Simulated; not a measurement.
# Zone-centre phonon calculation of La₃Zr (Pm-3m, 4 atoms in the cell) at several settings

```
CELL_PARAMETERS angstrom
      5.07267     0.00000     0.00000
      0.00000     5.07267     0.00000
      0.00000     0.00000     5.07267
ATOMIC_POSITIONS crystal
  La 0.00000 0.50000 0.50000
  La 0.50000 0.00000 0.50000
  La 0.50000 0.50000 0.00000
  Zr 0.00000 0.00000 0.00000
```

Base: LDA (PW92), harder PAW files (source: dft) made with PBE run with an electronic-structure code. Its settings: basis.ecutwfc = 600 eV; kpoints.mp_grid.grid = 5 5 5; hamiltonian.xc = lda; hamiltonian.pseudopotentials = {kind: paw, source: dft}; scf.occupations.method = methfessel_paxton; scf.occupations.width = 0.1 eV. Starting volume 32.63 Å³ per atom.

Each line gives the change from the base single point and the result:

- phonons.method: default → dfpt: zone-centre frequencies (cm⁻¹; negative means imaginary) 0, 0, 0, 79, 79, 79, 97, 97, 97, 101, 101, 101.
- scf.convergence.dr2_threshold: default (1e-07 eV in the single point, 1e-11 eV in the phonon run above) → 0.0001 eV; phonons.method: default → dfpt: zone-centre frequencies (cm⁻¹; negative means imaginary) 0, 0, 0, 79, 79, 79, 97, 97, 97, 101, 101, 101.

The starting cell comes from a database of computed structures (which also holds hypothetical and non-ambient phases and stackings), without a prior relaxation at this level. In the base run, with a pressure of about -4 GPa the cell is away from its equilibrium volume at this level.

Frequencies belong to this unrelaxed cell. It is a metal, so there is no LO-TO splitting.

Left out of this page: 1 run of the series outside the window shown, repeating another row's setting, or not comparable.

Keys are those of the program.
